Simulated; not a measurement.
(Zn,Sn)N: SnZnN₂

A 16-atom cell of (Zn,Sn)N started in the wurtzite structure, site fractions Zn 0.500, Sn 0.500, short-range order -0.17 among the nearest mixed sites (0 is random, a negative value favours unlike neighbours), space group P1 at the end.

Methods: PBE (plane waves to 420 eV, PAW); HSE06 (plane waves to 420 eV, PAW). Geometries and values that name no level are of the first. Spin–orbit coupling is left out. Its k-point mesh 3×4×4, Fermi–Dirac width 0.01 eV. HSE06 ran on meshes of its own (2×3×3); its edges and gaps are taken over the mesh and over extra points off it, mostly where PBE has its edges.

* **volume per atom**: 13.97 Å³
* **N–Zn bonds (within 1.22 times the sum of covalent radii)**: 2.074 Å on average, from 2.003 to 2.169 (16)
* **N–Sn bonds (within 1.22 times the sum of covalent radii)**: 2.101 Å on average, from 2.040 to 2.166 (16)
* **PBE gap over the mesh and listed points off it**: 0.08 eV
* **HSE06 gap (2×3×3 mesh)**: 0.53 eV

```xyz
16
Lattice="6.8343 -0.0074 -0.0028 -0.0064 5.9026 0.0018 -0.0022 0.0017 5.5426" Properties=species:S:1:pos:R:3 pbc="T T T"
Zn    -0.0405     1.9938     0.0562
Sn     3.4762     1.9402     0.0283
Sn     1.6720     4.8692     0.0316
Sn     5.1731     4.9395     0.0688
Sn     1.6383     1.0199     2.7110
Zn     5.1629     0.9653     2.7392
Zn     3.4608     3.9662     2.7129
Zn    -0.0757     3.8965     2.7387
N     -0.0406     1.9878     2.0743
N      3.4113     1.9777     2.1105
N      1.7003     4.9083     2.1140
N      5.1193     4.9189     2.1199
N      1.7195     0.9755     4.8518
N      5.1490     0.9842     4.8234
N      3.4235     3.9223     4.8360
N     -0.0102     3.9233     4.8239
```
